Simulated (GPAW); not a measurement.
**Worked example: self-consistent single point of a (100) slab of WC (cut from a parent of space group no. 187; 8 atoms in the cell) in GPAW**

Method: PBE, GPAW PAW datasets PBE (gpaw-data 1.0.1) (plane waves; GPAW).

This input was run:

```python
from ase import Atoms
from gpaw import GPAW

atoms = Atoms(['W', 'W', 'W', 'W', 'C', 'C', 'C', 'C'],
              cell=[[2.873424, 0.000000, 0.000000],
                    [0.000000, 2.797416, 0.000000],
                    [0.000000, 0.000000, 23.261400]],
              scaled_positions=[[0.916667, 0.000000, 0.300928],
                                [0.416667, 0.000000, 0.409511],
                                [0.916667, 0.000000, 0.518099],
                                [0.416667, 0.000000, 0.626682],
                                [0.916667, 0.500000, 0.373318],
                                [0.416667, 0.500000, 0.481901],
                                [0.916667, 0.500000, 0.590489],
                                [0.416667, 0.500000, 0.699072]],
              pbc=(True, True, False))

calc = GPAW(mode={'name': 'pw', 'ecut': 950},
            xc='PBE',
            kpts={'size': (8, 8, 1), 'gamma': True},
            occupations={'name': 'marzari-vanderbilt', 'width': 0.1},
            nbands=-12,
            symmetry={'symmorphic': False, 'tolerance': 0.0005},
            poissonsolver={'dipolelayer': 'xy'},
            maxiter=120)

atoms.calc = calc

energy = atoms.get_potential_energy()
print('Energy (eV):', round(energy, 6))
forces = atoms.get_forces()
print('Forces (eV/Ang):')
print(forces.round(5))
```

Log, with long lists cut:

```
Input parameters:
  kpts: {gamma: True,
         size: (8, 8, 1)}
  maxiter: 120
  mode: {ecut: 950,
         name: pw}
  nbands: -12
  occupations: {name: marzari-vanderbilt,
                width: 0.1}
  poissonsolver: {dipolelayer: xy}
  symmetry: {symmorphic: False,
             tolerance: 0.0005}
  xc: PBE

species:
  W:
    name: Tungsten
    Z: 74.0
    valence: 14
    core: 60
    charge: 0.0
    file: W.PBE.gz

    # Using partial waves for W as LCAO basis

  C:
    name: Carbon
    Z: 6.0
    valence: 4
    core: 2
    charge: 0.0
    file: C.PBE.gz

    # Using partial waves for C as LCAO basis

Reference energy: -1759197.199082  # eV

Spin-paired calculation

Convergence criteria:
 Maximum [total energy] change in last 3 cyles: 0.0005 eV / valence electron
 Maximum integral of absolute [dens]ity change: 0.0001 electrons / valence electron
 Maximum integral of absolute [eigenst]ate change: 4e-08 eV^2 / valence electron
 Maximum number of scf [iter]ations: 120

Symmetries present (total): 4
Symmetries with fractional translations: 2
64 k-points: 8 x 8 x 1 Monkhorst-Pack grid + [1/16,1/16,0.000000]
25 k-points in the irreducible part of the Brillouin zone
       k-points in crystal coordinates                weights
   0:     0.00000000    0.00000000    0.00000000          1/64
   1:     0.00000000    0.12500000    0.00000000          2/64
   2:     0.00000000    0.25000000    0.00000000          2/64
   [... 7 lines left out ...]
          ...
  24:     0.50000000    0.50000000    0.00000000          1/64

Wave functions: Plane wave expansion
  Cutoff energy: 950.000 eV
  Number of coefficients (min, max): 12333, 12534
  Pulay-stress correction: 0.000000 eV/Ang^3 (de/decut=0.000000)

Occupation numbers: Marzari-Vanderbilt:
  width: 0.1000  # eV

Eigensolver

Densities:
  Coarse grid: 24*20*168 grid
  Fine grid: 48*40*336 grid
  Total Charge: 0.000000

Density mixing:
  Method: separate
  Backend: pulay
  Linear mixing parameter: 0.05
  old densities: 5
  Damping of long wavelength oscillations: 50

Hamiltonian:
  XC and Coulomb potentials evaluated on a 48*40*336 grid
  External potential:
    NoExternalPotential

XC parameters: PBE with 2 nearest neighbor stencil

Number of atoms: 8
Number of atomic orbitals: 68
Number of bands in calculation: 48
Number of valence electrons: 72
Bands to converge: occupied

Density initialized from atomic densities
  48 bands from LCAO basis set

Atomic positions and initial magnetic moments

Positions:
   0 W      2.633973    0.000000    7.000007    ( 0.0000,  0.0000,  0.0000)
   1 W      1.197261    0.000000    9.525799    ( 0.0000,  0.0000,  0.0000)
   2 W      2.633973    0.000000   12.051708    ( 0.0000,  0.0000,  0.0000)
   3 W      1.197261    0.000000   14.577501    ( 0.0000,  0.0000,  0.0000)
   4 C      2.633973    1.398708    8.683899    ( 0.0000,  0.0000,  0.0000)
   5 C      1.197261    1.398708   11.209692    ( 0.0000,  0.0000,  0.0000)
   6 C      2.633973    1.398708   13.735601    ( 0.0000,  0.0000,  0.0000)
   7 C      1.197261    1.398708   16.261393    ( 0.0000,  0.0000,  0.0000)

Unit cell:
           periodic     x           y           z      points  spacing
  1. axis:    yes    2.873424    0.000000    0.000000    24     0.1197
  2. axis:    yes    0.000000    2.797416    0.000000    20     0.1399
  3. axis:    no     0.000000    0.000000   23.261400   168     0.1385

  Lengths:   2.873424   2.797416  23.261400
  Angles:   90.000000  90.000000  90.000000

Effective grid spacing dv^(1/3) = 0.1324

     iter     time        total  log10-change:
                         energy   eigst   dens
iter:   1 --:--:--   -82.764854
iter:   2 --:--:--  -103.425465   -0.41  -1.00
iter:   3 --:--:--   -88.948201   -0.22  -0.76
iter:   4 --:--:--   -79.650271   -0.91  -0.91
iter:   5 --:--:--   -77.053762   -0.60  -1.13
iter:   6 --:--:--   -77.067529   -1.59  -1.43
   [... 6 lines left out ...]
iter:  13 --:--:--   -76.809678   -3.45  -2.09
iter:  14 --:--:--   -76.815421   -4.02  -2.27
iter:  15 --:--:--   -76.854173   -3.11  -2.23
iter:  16 --:--:--   -76.812958   -3.72  -2.05
iter:  17 --:--:--   -76.795194   -3.98  -2.21
iter:  18 --:--:--   -76.793945c  -4.04  -2.46
iter:  19 --:--:--   -76.791140c  -3.67  -2.59
iter:  20 --:--:--   -76.794115c  -3.99  -2.66
iter:  21 --:--:--   -76.790162c  -4.66  -2.51
iter:  22 --:--:--   -76.789313c  -4.70  -2.73
iter:  23 --:--:--   -76.788924c  -4.60  -2.86
   [... 3 lines left out ...]
iter:  27 --:--:--   -76.788653c  -5.29  -3.36
iter:  28 --:--:--   -76.788591c  -6.35  -3.37
iter:  29 --:--:--   -76.788574c  -6.12  -3.59
iter:  30 --:--:--   -76.788574c  -6.79  -3.85
iter:  31 --:--:--   -76.788567c  -6.93  -3.92
iter:  32 --:--:--   -76.788568c  -6.82  -4.30c
iter:  33 --:--:--   -76.788575c  -7.11  -4.19c
iter:  34 --:--:--   -76.788566c  -7.60c -3.90
iter:  35 --:--:--   -76.788566c  -8.29c -4.51c

Converged after 35 iterations.

Dipole moment: (11.868841, -0.000000, -0.088299) |e|*Ang

Energy contributions relative to reference atoms: (reference = -1759197.199082)

Kinetic:        +53.135411
Potential:      -60.123600
External:        +0.000000
XC:             -69.949236
Entropy (-ST):   +0.000621
Local:           +0.148238
SIC:             +0.000000
--------------------------
Free energy:    -76.788566
Extrapolated:   -76.788566

Dipole-layer corrected work functions: 4.933663, 6.921401 eV

Showing only first 2 kpts
 Kpt  Band  Eigenvalues  Occupancy
  0    34      2.53787    2.00000
  0    35      2.88285    2.02864
  0    36      3.95539    0.00000
  0    37      4.58430    0.00000

  1    34      2.91260    2.06518
  1    35      3.17215    0.27965
  1    36      3.51353    0.00000
  1    37      3.87242    0.00000

Fermi level: 3.12299

No gap
No difference between direct/indirect transitions
Energy (eV): -76.788566

Forces in eV/Ang:
  0 W     0.00000    0.00000    0.59174
  1 W     0.00000    0.00000    0.29864
  2 W     0.00000    0.00000   -0.35257
  3 W     0.00000    0.00000    2.70018
  4 C     0.00000    0.00000   -1.04288
  5 C     0.00000    0.00000   -0.23248
  6 C     0.00000    0.00000   -0.25564
  7 C     0.00000    0.00000   -1.71340
```

The run converged in 35 iterations.

The starting cell comes from a database of computed structures (which also holds hypothetical and non-ambient phases and stackings), without a prior relaxation at this level. The slab is cut from that crystal, and its faces are unrelaxed. Its lattice was rescaled in the plane by a random factor within 2.5 % of one. Spin-orbit coupling is off. Spin polarisation is off. Forces in this geometry exceed 1 eV/Å.

Cost on one core of a shared machine: roughly 6 min.
